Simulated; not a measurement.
**Pressure series in BeS**

The parent structure is BeS in the zinc blende structure (space group F-43m, No. 216; a = 4.869 Å).

Cell and atoms are relaxed at each pressure.

Method: Kohn–Sham DFT with the r2SCAN functional, run with PAW and 500 eV plane waves, without spin-orbit coupling.

```csv
change,band gap,electron mass,density,shortest interatomic distance
base,3.59 eV,"0.79 mₑ along k, 0.29 mₑ across (at X)",2.36 g/cm³,210.8 pm
pressure −2 GPa,3.63 eV,(withheld),2.31 g/cm³,212.3 pm
pressure −1 GPa,3.61 eV,"0.79 mₑ along k, 0.29 mₑ across (at X)",2.34 g/cm³,211.5 pm
pressure 1.8 GPa,3.55 eV,"0.78 mₑ along k, 0.28 mₑ across (at X)",2.41 g/cm³,209.6 pm
pressure 4.2 GPa,3.50 eV,"0.78 mₑ along k, 0.28 mₑ across (at X)",2.46 g/cm³,208.0 pm
pressure 9 GPa,(withheld),"0.77 mₑ along k, 0.27 mₑ across (at X)",2.56 g/cm³,205.3 pm
pressure 18 GPa,3.23 eV,"0.75 mₑ along k, 0.26 mₑ across (at X)",2.72 g/cm³,201.1 pm
pressure 30 GPa,3.02 eV,"0.74 mₑ along k, 0.26 mₑ across (at X)",(withheld),196.6 pm
pressure 45 GPa,2.79 eV,"0.73 mₑ along k, 0.25 mₑ across (at X)",3.12 g/cm³,192.3 pm
pressure 60 GPa,2.58 eV,"0.73 mₑ along k, 0.24 mₑ across (at X)",3.30 g/cm³,188.7 pm
```

**Question.** What belongs in the blanks?

**Answer.** 
- pressure −2 GPa, electron mass: 0.80 mₑ along k, 0.29 mₑ across (at X)
- pressure 9 GPa, band gap: 3.40 eV
- pressure 30 GPa, density: 2.91 g/cm³

Load acts through the strain it causes; cell and atoms are relaxed under it. Masses are band curvatures over ±0.01 Å⁻¹ around the edge. Along k means along the line from Γ to the band edge. Stability against distortions was not tested. No other phases were tried under pressure.
